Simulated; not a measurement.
**P2O5 (Fdd2, No. 43)**

All values below come from r²SCAN (PAW).

Settings: plane-wave cutoff 500 eV, 10×10×10 k mesh, Fermi–Dirac smearing 0.05 eV, scalar-relativistic PAW data made under PBE.

Cell (relaxed at this level):

```yaml
crystal:
  lattice:
    - [0.00000, 8.18376, 2.66075]
    - [4.06849, 0.00000, 2.66075]
    - [4.06849, 8.18376, 0.00000]
  atoms:
    - { symbol: P, position: [0.55172, 0.24085, 0.59882] }
    - { symbol: P, position: [0.24085, 0.55172, 0.60861] }
    - { symbol: P, position: [0.64139, 0.65118, 0.00915] }
    - { symbol: P, position: [0.65118, 0.64139, 0.69828] }
    - { symbol: O, position: [0.84945, 0.40541, 0.26300] }
    - { symbol: O, position: [0.40541, 0.84945, 0.48215] }
    - { symbol: O, position: [0.76785, 0.98700, 0.84459] }
    - { symbol: O, position: [0.98700, 0.76785, 0.40055] }
    - { symbol: O, position: [0.50322, 0.50322, 0.99678] }
    - { symbol: O, position: [0.25322, 0.25322, 0.74678] }
    - { symbol: O, position: [0.48699, 0.35638, 0.78566] }
    - { symbol: O, position: [0.35638, 0.48699, 0.37098] }
    - { symbol: O, position: [0.87902, 0.46434, 0.89362] }
    - { symbol: O, position: [0.46434, 0.87902, 0.76301] }
```

```yaml
band_gap: 6.42 eV (on the SCF k mesh)
```

The program is a first-principles code.
